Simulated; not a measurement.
```yaml
crystal:
  lattice:
    - [5.73320, 0.00000, 0.00000]
    - [0.00000, 5.73320, 0.00000]
    - [0.00000, 0.00000, 46.33492]
  atoms:
    - { symbol: Cs, position: [0.00000, 0.00000, 0.06270] }
    - { symbol: Cl, position: [0.50000, 0.50000, 0.06295] }
    - { symbol: Pb, position: [0.50000, 0.50000, 0.12502] }
    - { symbol: Cl, position: [0.50000, 0.00000, 0.12515] }
    - { symbol: Cl, position: [0.00000, 0.50000, 0.12515] }
    - { symbol: Cs, position: [0.00000, 0.00000, 0.18678] }
    - { symbol: Cl, position: [0.50000, 0.50000, 0.18682] }
    - { symbol: Pb, position: [0.50000, 0.50000, 0.24871] }
    - { symbol: Cl, position: [0.50000, 0.00000, 0.24871] }
    - { symbol: Cl, position: [0.00000, 0.50000, 0.24871] }
    - { symbol: Cs, position: [0.00000, 0.00000, 0.31064] }
    - { symbol: Cl, position: [0.50000, 0.50000, 0.31060] }
    - { symbol: Pb, position: [0.50000, 0.50000, 0.37239] }
    - { symbol: Cl, position: [0.50000, 0.00000, 0.37227] }
    - { symbol: Cl, position: [0.00000, 0.50000, 0.37227] }
    - { symbol: Cs, position: [0.00000, 0.00000, 0.43471] }
    - { symbol: Cl, position: [0.50000, 0.50000, 0.43447] }
    - { symbol: Pb, position: [0.50000, 0.50000, 0.49571] }
    - { symbol: Cl, position: [0.50000, 0.00000, 0.49484] }
    - { symbol: Cl, position: [0.00000, 0.50000, 0.49484] }
    - { symbol: Cs, position: [0.00000, 0.00000, 0.55948] }
    - { symbol: Br, position: [0.50000, 0.50000, 0.56154] }
    - { symbol: Ca, position: [0.50000, 0.50000, 0.62409] }
    - { symbol: Br, position: [0.50000, 0.00000, 0.62363] }
    - { symbol: Br, position: [0.00000, 0.50000, 0.62363] }
    - { symbol: Cs, position: [0.00000, 0.00000, 0.68609] }
    - { symbol: Br, position: [0.50000, 0.50000, 0.68634] }
    - { symbol: Ca, position: [0.50000, 0.50000, 0.74871] }
    - { symbol: Br, position: [0.50000, 0.00000, 0.74871] }
    - { symbol: Br, position: [0.00000, 0.50000, 0.74871] }
    - { symbol: Cs, position: [0.00000, 0.00000, 0.81133] }
    - { symbol: Br, position: [0.50000, 0.50000, 0.81108] }
    - { symbol: Ca, position: [0.50000, 0.50000, 0.87333] }
    - { symbol: Br, position: [0.50000, 0.00000, 0.87379] }
    - { symbol: Br, position: [0.00000, 0.50000, 0.87379] }
    - { symbol: Cs, position: [0.00000, 0.00000, 0.93794] }
    - { symbol: Br, position: [0.50000, 0.50000, 0.93588] }
    - { symbol: Pb, position: [0.50000, 0.50000, 0.00171] }
    - { symbol: Cl, position: [0.50000, 0.00000, 0.00258] }
    - { symbol: Cl, position: [0.00000, 0.50000, 0.00258] }
```

Values marked by level come from PBE (plane waves to 420 eV, PAW); HSE06 (plane waves to 420 eV, PAW). Geometries and values that name no level are of the first. Scalar-relativistic, without spin–orbit coupling; in lead halides it strongly lowers the conduction edge (Pb 6p), so the gap here is much wider than the same functional would give with it (PBE's own underestimate of gaps works the other way), while the valence edge moves far less. Its k-point mesh 4×4×1, Fermi–Dirac width 0.01 eV. HSE06 ran on meshes of its own (4×4×4); its edges and gaps are taken over the mesh and over extra points off it, mostly where PBE has its edges.

Problem. This cell holds two materials in layers. Name them, and give its gap and valence-band offset.

Solution. A (001) superlattice of 4 unit cells of CsPbCl3 and 4 of CsCaBr3 (both in the cubic perovskite type), in-plane lattice that of CsPbCl3; the last plane of CsCaBr3 is replaced by that of CsPbCl3, so both interfaces are alike; the cell holds Cs8Cl14Pb5Br10Ca3 (CsPbCl3 and CsCaBr3 held in this type, which need not be the stable form; untilted and non-polar, as the cell's symmetry holds it, where a distortion can lie lower). Offsets are the edge of CsCaBr3 less that of CsPbCl3.
- strain of bulk CsCaBr3 held on this lattice, in plane and along the normal: -0.64 %, then +0.19 %
- PBE gap of the superlattice over the mesh and listed points off it: 2.34 eV
- valence offset, CsCaBr3 less CsPbCl3 (PBE): -1.05 eV
- valence offset, CsCaBr3 less CsPbCl3 (HSE06 edges on the PBE line-up): -1.42 eV
